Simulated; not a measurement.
Input and output of a relaxation of the atoms for CsVN2 (Fd-3m, lowered to R3m at the start by moving one Cs atom; 8 atoms in the cell).

Method: LDA (PW92), default PAW files made with PBE (plane waves).

The change in words: one atom moved by 0.15 angstrom; relax: default → atoms; relax.f_tol: default → 0.005 eV/Å. Reference geometry:
```xyz
8
Lattice="0.0000 4.1928 4.1928 4.1928 0.0000 4.1928 4.1928 4.1928 0.0000" Properties=species:S:1:pos:R:3 pbc="T T T"
Cs     2.0964     2.0964     2.0964
Cs     0.0000     0.0000     0.0000
V      6.2892     6.2892     6.2892
V      4.1928     4.1928     4.1928
N      5.2410     5.2410     5.2410
N      5.2410     3.1446     3.1446
N      3.1446     3.1446     5.2410
N      3.1446     5.2410     3.1446
```

Reference input (self-consistent single point, DFT, LDA (PW92), plane waves, default PAW files made with PBE): basis.ecutwfc = 420 eV; kpoints.mp_grid.grid = 5 5 5; hamiltonian.xc = lda; hamiltonian.pseudopotentials = {kind: paw} (the program's default PAW files); scf.occupations.method = fixed. This run's input differs from it in these lines:

```diff
@@ -7,3 +7,3 @@
   atoms:
-    - { symbol: Cs, position_ang: [2.096398, 2.096398, 2.096398] }
+    - { symbol: Cs, position_ang: [2.183004, 2.183004, 2.183004] }
     - { symbol: Cs, position_ang: [0.000000, 0.000000, 0.000000] }
@@ -24,2 +24,4 @@
   occupations: { method: fixed }
+relax:
+  f_tol: 0.005
 output:
```

Output (repeated stretches shortened):

```
   [... SCF lines of the steps left out ...]
relax step   1: F+E_penalty+E_count = -18233.01592659 eV  Δ(F+E_penalty+E_count) = +0.000e0 eV  max|allowed force component| = 1.771e-1 eV/Å  Δτ_max = 0.0000 Å  (9 SCF iters, dr2 threshold 6.25e-7 eV, accepted)
relax step   2: F+E_penalty+E_count = -18233.03733245 eV  Δ(F+E_penalty+E_count) = -2.141e-2 eV  max|allowed force component| = 3.786e-2 eV/Å  Δτ_max = 0.1381 Å  (7 SCF iters, dr2 threshold 1.96e-6 eV, accepted)
relax step   3: F+E_penalty+E_count = -18233.03861465 eV  Δ(F+E_penalty+E_count) = -1.282e-3 eV  max|allowed force component| = 1.598e-2 eV/Å  Δτ_max = 0.0210 Å  (7 SCF iters, dr2 threshold 8.96e-8 eV, accepted)
relax step   4: F+E_penalty+E_count = -18233.03880090 eV  Δ(F+E_penalty+E_count) = -1.863e-4 eV  max|allowed force component| = 7.152e-4 eV/Å  Δτ_max = 0.0090 Å  (7 SCF iters, accepted)
the relaxation is at rest under the 6 symmetry operations that the run kept from its start: a minimum is not shown …
Free energy (F): -18233.038801 eV
Internal energy: -18233.038801 eV  (E = F + TS)
E sigma→0 (E₀):  -18233.038801 eV
Fermi energy:    7.792233 eV
--- Forces (eV/Å), atoms counted from 1 ---
  atom   1  Cs    -0.00059516    -0.00059516    -0.00059516
  atom   2  Cs    -0.00059964    -0.00059964    -0.00059964
  atom   3  V      0.00025718     0.00025718     0.00025718
  atom   4  V      0.00025329     0.00025329     0.00025329
  atom   5  N      0.00066829     0.00066829     0.00066829
  atom   6  N      0.00071322    -0.00035664    -0.00035664
   [... lines left out ...]
    - { symbol: N, position: [0.6262718536264681, 0.6262718536264681, 0.6262718536264681] }
    - { symbol: N, position: [0.126276893802175, 0.6262573358333179, 0.6262573358333178] }
    - { symbol: N, position: [0.6262573358333179, 0.6262573358333179, 0.126276893802175] }
    - { symbol: N, position: [0.6262573358333179, 0.126276893802175, 0.6262573358333178] }
```

The run converged. 

Summary of the result:
* **Free energy E − TS (on the zero of these files)**: -18233.0388 eV
* **Top of the valence band (on the code's own zero)**: 7.79 eV
* **Gap on the k-point mesh**: 0.49 eV
* **Pressure**: -6.89 GPa
* **Largest force (vector length)**: 0.001 eV/Å
* **Relaxation steps**: 4

The starting cell comes from a database of computed structures (which also holds hypothetical and non-ambient phases and stackings), without a prior relaxation at this level. Its lattice was rescaled by up to half a per cent. For this run, on top of that: one atom moved by 0.15 angstrom. The relaxation keeps the symmetry of its start, so its end need not be a minimum. The program's pressure includes its estimate of the finite-basis (Pulay) stress.

Cost on one core of a shared machine: roughly 40 s.

Keys are those of the program.
